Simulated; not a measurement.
Functionals compared on the (0001) surface of W2C in its 1x1 cell (cut with top plane C, bottom plane 3 W), outermost plane spacing 1.18 Å in the ideal cut, in the program (plane waves, PAW). The structure was relaxed with PBE; the other rows are single points on it, each with its references at the same level. Cutoff 420 eV. The surface energy is the mean of two unlike faces.

Set-up: 27 atoms, C9W18, 13.1 Å thick at the start; mesh 8x8x1; 0.1 eV smearing; dipole correction on; all atoms relaxed; held to the start's symmetry, so lower structures may exist; no spin, no spin-orbit, no U. These notes are the PBE run's.

```json
[
 {"functional": "PBE", "surface energy (J/m²)": "2.98", "work function of the top face (eV)": "5.68", "rough cost of the single point": "–"},
 {"functional": "LDA", "surface energy (J/m²)": "3.45", "work function of the top face (eV)": "5.96", "rough cost of the single point": "about 2.2 core-minutes (a rough figure)"},
 {"functional": "PBEsol", "surface energy (J/m²)": "___", "work function of the top face (eV)": "___", "rough cost of the single point": "roughly 2.1 core-minutes"},
 {"functional": "RPBE", "surface energy (J/m²)": "2.78", "work function of the top face (eV)": "5.55", "rough cost of the single point": "around 2.1 core-minutes (rough)"}
]
```

### Question
What belongs in the gaps?

### Answer

- PBEsol, surface energy (J/m²): 3.31
- PBEsol, work function of the top face (eV): 5.77

The program is a quantum-chemistry and plane-wave code.
